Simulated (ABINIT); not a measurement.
## Convergence study of the plane-wave cutoff for InAs (R3m, 2 atoms in the cell)

```
CELL_PARAMETERS angstrom
      0.00000     3.02091     3.02091
      3.02091     0.00000     3.02091
      3.02091     3.02091     0.00000
ATOMIC_POSITIONS crystal
  In 0.00478 0.00478 0.00478
  As 0.25000 0.25000 0.25000
```

Method: LDA (PW92), PAW (JTH v2.0 LDA PAW) (plane waves; ABINIT).

Base settings: pseudos = [In.LDA_PW-JTH.xml, As.LDA_PW-JTH.xml]; ecut = 544 eV; pawecutdg = 1088 eV; occopt = 3; tsmear = 0.05 eV; ngkpt = 3 3 3; nshiftk = 1; shiftk = 0 0 0; potentials = JTH v2.0 LDA PAW; nband = 19.

Moved along: pawecutdg.

The second cell is the first with its lattice scaled by 0.98.

The mesh stays at the base's, so the ladder's end is converged at best in this setting alone.

Only quantities that move along the ladder and can be compared are tabulated.

These are the values that this program gave, and no reference: the one-centre exchange-correlation terms come from a truncated expansion.

The count of work is k-points × plane waves × bands × iterations; it is no time. 

The starting cell has typed, rounded lattice constants, without a prior relaxation at this level. Its lattice was rescaled by up to half a per cent. One atom was moved a little off its site on purpose. The run gives no clean gap (levels at the Fermi energy touch, overlap or are partly filled at this smearing), which alone does not show that the compound is a metal. Without a gap this mesh is coarse (it stands for a supercell whose shortest vector is 13 Å).

Steps (ecut): 190 eV; 218 eV; 245 eV; 272 eV; 299 eV; 327 eV; 381 eV; 435 eV; 490 eV; 544 eV; 599 eV; 653 eV; 735 eV; 816 eV; 952 eV; 1088 eV; 1306 eV.

What is the coarsest ecut that holds the energy of the compressed cell less the first within 2 meV/atom of the last step, with all finer ones?

381 eV, at 0.15 of the last step's count of work; the step before is off by 11 meV/atom.

What is the coarsest ecut that holds the forces within 0.01 eV/Å of the last step, with all finer ones?

381 eV, at 0.15 of the last step's count of work; the step before is off by 0.016 eV/Å.

What is the coarsest ecut that holds the free energy within 5 meV/atom?

Not settled: the last two steps still differ by 8.2 meV/atom, over half the tolerance, so the ladder does not show it.

```tsv
ecut	free energy less the last step's (meV/atom)	energy of the compressed cell less the first (meV/atom)	pressure (GPa)	largest difference of a force vector from the last step's (eV/Å)	count of work / last
190 eV	20129.14	-801.86	-455.02	0.489	0.045
218 eV	7959.64	601.88	-211.11	0.076	0.066
245 eV	3528.98	197.80	-108.39	0.000	0.066
272 eV	1447.03	16.36	-51.75	0.031	0.082
299 eV	532.29	28.26	-21.13	0.018	0.095
327 eV	205.44	24.22	-6.89	0.016	0.12
381 eV	87.90	34.81	1.16	0.007	0.15
435 eV	82.75	34.85	0.93	0.001	0.18
490 eV	60.81	34.98	0.58	0.001	0.20
544 eV	42.54	34.97	1.00	0.001	0.25
599 eV	37.96	34.79	1.36	0.001	0.31
653 eV	37.57	34.72	1.34	0.002	0.35
735 eV	30.63	34.70	1.00	0.002	0.42
816 eV	18.65	34.69	0.98	0.002	0.53
952 eV	10.07	34.79	1.37	0.001	0.62
1088 eV	8.17	34.81	1.25	0.000	0.76
1306 eV	0.00	34.80	1.34	0.000	1.0
```

Two neighbours can agree and both be off: 599 eV and 653 eV differ by 0.38 meV/atom in the free energy, yet lie about 38 meV/atom from the last step.

At the lowest cutoff the pressure lies 456 GPa under the last step's, the usual sign of Pulay stress in an incomplete plane-wave basis.
